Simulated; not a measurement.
Given:

End structure of the (10-10) surface of alpha quartz in its 1x1 cell (cut with top plane O, bottom plane O), relaxed from an ideal cut (the real face may reconstruct), outermost plane spacing 0.42 Å in the ideal cut (one of several cuts of this face), with 2 O a cell over the bulk's ratio, from a spin-polarised start:

```yaml
crystal:
  lattice:
    - [5.02113, 0.00000, 0.00000]
    - [0.00000, 5.50951, 0.00000]
    - [0.00000, 0.00000, 27.00000]
  atoms:
    - { symbol: O, position: [0.81099, 0.43338, 0.28985] }
    - { symbol: O, position: [0.13688, 0.15157, 0.30118] }
    - { symbol: Si, position: [0.97628, 0.33608, 0.33822] }
    - { symbol: O, position: [0.16247, 0.53990, 0.36464] }
    - { symbol: O, position: [0.79268, 0.20347, 0.37997] }
    - { symbol: O, position: [0.54781, 0.79544, 0.40562] }
    - { symbol: Si, position: [0.26148, 0.66704, 0.41575] }
    - { symbol: Si, position: [0.76226, 0.99960, 0.42321] }
    - { symbol: O, position: [0.04824, 0.87134, 0.43364] }
    - { symbol: O, position: [0.28804, 0.46125, 0.45874] }
    - { symbol: O, position: [0.66526, 0.12826, 0.47430] }
    - { symbol: Si, position: [0.47741, 0.33341, 0.50000] }
    - { symbol: O, position: [0.66525, 0.53857, 0.52569] }
    - { symbol: O, position: [0.28804, 0.20555, 0.54125] }
    - { symbol: O, position: [0.04819, 0.79548, 0.56635] }
    - { symbol: Si, position: [0.76222, 0.66721, 0.57679] }
    - { symbol: Si, position: [0.26144, 0.99978, 0.58425] }
    - { symbol: O, position: [0.54775, 0.87134, 0.59439] }
    - { symbol: O, position: [0.79260, 0.46335, 0.62003] }
    - { symbol: O, position: [0.16240, 0.12691, 0.63535] }
    - { symbol: Si, position: [0.97589, 0.33043, 0.66179] }
    - { symbol: O, position: [0.13614, 0.51463, 0.69893] }
    - { symbol: O, position: [0.81017, 0.23268, 0.71007] }
```

Slab: 23 atoms, O16Si7, 10.9 Å thick at the start; k 5x5x1, smearing 0.025 eV, dipole-corrected; all atoms relaxed; no symmetry held; spin-polarised from one start with parallel moments (other orders not tried), ending with about 4.0 μB a cell; orders that need a larger cell were not tried, no spin-orbit, no U.

### Question
What ionisation potential (bulk valence edge below the top vacuum level) does PBE run with an electronic-structure code give?

### Answer
9.85 eV

### Question
Predict the electron affinity (the ionisation potential less the bulk band gap) from PBE.

### Answer
4.17 eV
